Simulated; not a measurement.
## A computed series for TlBr: response to strain

The parent structure is TlBr in the CsCl type structure (space group Pm-3m, No. 221).

```
TlBr
1.0
    3.83953     0.00000     0.00000
    0.00000     3.83953     0.00000
    0.00000     0.00000     3.83953
Tl Br
1 1
Cartesian
  0.00000   0.00000   0.00000
  1.91976   1.91976   1.91976
```

Cartesian axes are those of the cell as printed.

Strains are applied to the cell and any free atomic positions relax; under biaxial strain the out-of-plane vector relaxes too.

All numbers come from LDA/PAW, spin-orbit coupling left out.

Notes on the quantities. energy relative to the base: free energy F.

| biaxial strain, plane normal [001], relaxed out of plane (%) | energy relative to the base (meV/atom) |
|---|---|
| 0 | 0.0 |
| 0.5 | 0.2 |
| 1 | ? |
| 1.5 | 2.0 |
| 2 | 3.6 |
| 2.5 | 5.6 |
| 3 | 8.0 |

Q: Fit ΔE = Aε² + Bε³ (ε in %) to the rows shown and predict the withheld row.

A: Least squares on the printed values gives A = 0.910 and B = -0.0068 meV/atom (largest residual 0.0 meV/atom); this predicts 0.9 meV/atom, and the run gives 0.9 meV/atom, in agreement.

Stability against distortions was not tested.
